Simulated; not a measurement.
Consider the formation energy of BP (Imm2) from the elements. Reaction: B (R-3m) + P (black phosphorus) → BP (Imm2). The sign is products less reactants. The value is per atom of the solid.

BP (Imm2), 4 atoms in the cell, strained: lattice held at the given values; this is a structure built by hand that this text hasn't matched to a measured one, k-point mesh 6×8×10 on the run's own vectors.
```
CELL_PARAMETERS angstrom
      4.98450     0.00000     0.00000
      0.00000     3.52457     0.00000
      0.00000     0.00000     2.92141
ATOMIC_POSITIONS crystal
  B  0.00452 0.00000 0.00000
  P  0.24548 0.50000 0.00000
  B  0.50452 0.50000 0.50000
  P  0.74548 0.00000 0.50000
```

B (R-3m), 12 atoms in the cell, k-point mesh 8×8×8 on the run's own vectors. Conventional cell: a = b = 4.8609 Å, c = 12.4623 Å, α = β = 90.00°, γ = 120.00°.

P (black phosphorus, Cmce), 4 atoms in the cell, k-point mesh 10×8×10 on the run's own vectors. Conventional cell: a = 3.3227 Å, b = 10.1944 Å, c = 4.1607 Å, α = β = γ = 90.00°.

Computed with an electronic-structure code (plane waves, PAW), the program's default PAW set, cutoff 420 eV, 500 eV for r2SCAN. The structures are at rest with PBE+D3(BJ), within the held lattices; other levels are single points on them. HSE06 runs on coarser k-point meshes, mended by the PBE difference between the two meshes. Some cells are metallic or hold partly filled levels, where a hybrid on a coarse mesh is less sure. Neutral cells; Fermi-Dirac smearing of at most 0.05 eV in the solids, energies taken to zero width. The lattices are those relaxed with PBE+D3(BJ) or held as stated, so at other levels the solids can be strained, which adds to the spread. A dispersion term (D3(BJ), or D4 for r2SCAN) was computed beside these levels and is taken off wherever the name lacks it. The PAW files were made for PBE and serve at the other functionals too. Space groups of crystals are read within 0.01 Å. No zero-point or thermal terms. Cells are local rest points, mostly with their start's symmetry.

Q: What is the computed value (r2SCAN)?

A: -0.14 eV/atom, for B (R-3m) + P (black phosphorus) → BP (Imm2).

Q: List the value at the remaining levels and say how far they part.

A: 
```
Functional  value (eV/atom)  less r2SCAN
----------  ---------------  -----------
PBE+D3(BJ)            -0.09         0.05
r2SCAN+D4             -0.13         0.01
HSE06                 -0.13         0.01
```

The levels shown span 0.05 eV/atom, from r2SCAN (-0.14) to PBE+D3(BJ) (-0.09).

The program is a first-principles code.
